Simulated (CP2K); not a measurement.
**Short convergence ladders for KCl (rock salt, lowered to I4mm by one displaced atom; 2 atoms in the cell)**

```
CELL_PARAMETERS angstrom
      4.43436     0.00000     0.00000
      2.21718     3.84027     0.00000
      2.21718     1.28009     3.62064
ATOMIC_POSITIONS crystal
  K  0.00797 0.00797 0.99203
  Cl 0.50000 0.50000 0.50000
```

Base method: PBE, GPW, DZVP-MOLOPT-SR-GTH basis, GTH-PBE potentials (GTH_POTENTIALS) (CP2K).

Base settings: CUTOFF = 500 Ry; REL_CUTOFF = 50 Ry; SMEAR/METHOD = FERMI_DIRAC; ELECTRONIC_TEMPERATURE = 232.09 K; KPOINTS/SCHEME = MONKHORST-PACK 3 3 3; XC_FUNCTIONAL = PBE; K/BASIS_SET = DZVP-MOLOPT-SR-GTH-q9; K/POTENTIAL = GTH-PBE-q9; Cl/BASIS_SET = DZVP-MOLOPT-SR-GTH-q7; Cl/POTENTIAL = GTH-PBE-q7.

**The setting basis**

Level: DFT PBE; the MOLOPT rows use GPW with GTH-PBE potentials (from GTH_POTENTIALS for the SR sets, from POTENTIAL_UZH for the MOLOPT-PBE sets), the two pob rows GAPW with all electrons (non-relativistic) and CUTOFF = 400 Ry.

Moved along: ADDED_MOS, K/BASIS_SET, Cl/BASIS_SET, K/POTENTIAL, Cl/POTENTIAL, METHOD, CUTOFF.

The second cell is the first with its lattice scaled by 0.98.

The mesh stays at the base's, so the ladder's end is converged at best in this setting alone.

The sets are ordered by size and need not be nested. They come from different families, so the jumps between MOLOPT and pob rows mix a change of family and of the treatment of the core with the sets' incompleteness, and don't show slow convergence within the MOLOPT sets. The two pob rows share family and core treatment, so the jump from -10.94 to 21.10 meV/atom between them comes from the basis itself: pob-DZVP-rev2 is far from converged here. The "not settled" verdicts below compare the last pob row with the last MOLOPT row.

Only quantities that move along the ladder and can be compared are tabulated.

```csv
basis (functions),energy of the compressed cell less the first (meV/atom),pressure (GPa),largest difference of a force vector from the last step's (eV/Å),gap on the mesh (eV)
SZV-MOLOPT-SR-GTH-q7; SZV-MOLOPT-SR-GTH-q9 (9),30.82,1.77,0.037,4.054
DZVP-MOLOPT-PBE-GTH-q7; DZVP-MOLOPT-PBE-GTH-q9 (27),21.64,1.21,0.005,5.189
DZVP-MOLOPT-SR-GTH-q7; DZVP-MOLOPT-SR-GTH-q9 (27),21.55,1.19,0.005,5.216
TZVP-MOLOPT-PBE-GTH-q7; TZVP-MOLOPT-PBE-GTH-q9 (35),19.59,1.04,0.003,5.193
pob-DZVP-rev2 (37),-10.94,-1.89,0.034,6.048
pob-TZVP-rev2 (45),21.10,1.04,0.018,5.973
TZV2P-MOLOPT-PBE-GTH-q7; TZV2P-MOLOPT-PBE-GTH-q9 (52),18.93,0.99,0.000,5.197
```

Coarsest basis (functions) that holds the gap on the mesh within 0.05 eV: not settled: the last two steps still differ by 0.78 eV, over half the tolerance, so the ladder does not show it.

Coarsest basis (functions) that holds the energy of the compressed cell less the first within 2 meV/atom: not settled: the last two steps still differ by 2.2 meV/atom, over half the tolerance, so the ladder does not show it.

Coarsest basis (functions) that holds the forces within 0.02 eV/Å: not settled: the last two steps still differ by 0.018 eV/Å, over half the tolerance, so the ladder does not show it.

Two neighbours can agree and both be off: DZVP-MOLOPT-PBE-GTH-q7; DZVP-MOLOPT-PBE-GTH-q9 (27) and DZVP-MOLOPT-SR-GTH-q7; DZVP-MOLOPT-SR-GTH-q9 (27) differ by 0.09 meV/atom in the energy of the compressed cell less the first, yet lie about 2.6 meV/atom from the last step.

**The setting rel cutoff**

The second cell is the first with its lattice scaled by 0.98.

The mesh stays at the base's, so the ladder's end is converged at best in this setting alone.

Only quantities that move along the ladder and can be compared are tabulated.

```csv
REL_CUTOFF,free energy less the last step's (meV/atom),energy of the compressed cell less the first (meV/atom),pressure (GPa),largest difference of a force vector from the last step's (eV/Å)
20 Ry,-27.27,28.70,1.89,0.012
30 Ry,-5.92,23.92,1.43,0.008
40 Ry,0.01,21.55,1.19,0.001
100 Ry,0.00,21.55,1.19,0.000
```

Coarsest REL_CUTOFF that holds the energy of the compressed cell less the first within 0.2 meV/atom of the last step, with all finer ones: 40 Ry; the step before is off by 2.4 meV/atom.

Coarsest REL_CUTOFF that holds the free energy within 2 meV/atom of the last step, with all finer ones: 40 Ry; the step before is off by 5.9 meV/atom.

Coarsest REL_CUTOFF that holds the pressure within 0.05 GPa of the last step, with all finer ones: 40 Ry; the step before is off by 0.24 GPa.

On the base run: the starting cell has typed, rounded lattice constants, without a prior relaxation at this level. Its lattice was rescaled by up to half a per cent. One atom was moved a little off its site on purpose. Values carry the incompleteness of an atom-centred basis.

Left out of this page: 1 run of the series unsound by tests on forces, stress, charge or solver warnings; 2 runs of the series outside the window shown, repeating another row's setting, or not comparable.
